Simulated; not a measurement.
CeO2 with two functionals, ↑↓ start, q = (0, 0, 1/2), 6 atoms

Start from CeO$_{2}$ in the fluorite structure (space group Fm-3m, No. 225; a = 5.464 Å).

(Cell as relaxed with PBE.)

Levels (PAW, earlier PAW set): PBE (420 eV, no SOC); r2SCAN (500 eV, no spin-orbit coupling).

Each level relaxes its own structure.

```json
[
 {"base": "volume per atom", "PBE": "13.60 Å³", "r2SCAN": "13.40 Å³"},
 {"base": "lattice parameter a", "PBE": "5.464 Å", "r2SCAN": "5.438 Å"},
 {"base": "band gap", "PBE": "1.87 eV", "r2SCAN": "2.16 eV"}
]
```

Modification: the moments start antiparallel in the pattern ↑↓ in a 6-atom cell (cell doubled with q = (0, 0, 1/2) in the reciprocal basis of the base), and the cell is relaxed again.

| quantity | PBE | r2SCAN |
|---|---|---|
| gap character (in the zone of the 3-atom primitive cell) | indirect, K–Γ (31 % along) → L | indirect, a point along ⟨110⟩, about 0.9 Å⁻¹ from Γ → L |
| shortest interatomic distance | 2.366 Å | 2.355 Å |

Both gaps are indirect, from a point on the Γ–K line, which runs along ⟨110⟩, to L; the two labels differ because the k-points sampled differ. PBE's shortest interatomic distance lies 0.0115 Å above r2SCAN's (0.5 %). Neither level is exact; r2SCAN is the comparison here, not a measurement.

Stability against distortions was not tested. The starting moments died away, and at both levels the 6-atom cell went back to the non-magnetic fluorite base with its 3-atom primitive cell, as expected for Ce⁴⁺ with its empty 4f shell. The final runs are not spin-polarised.
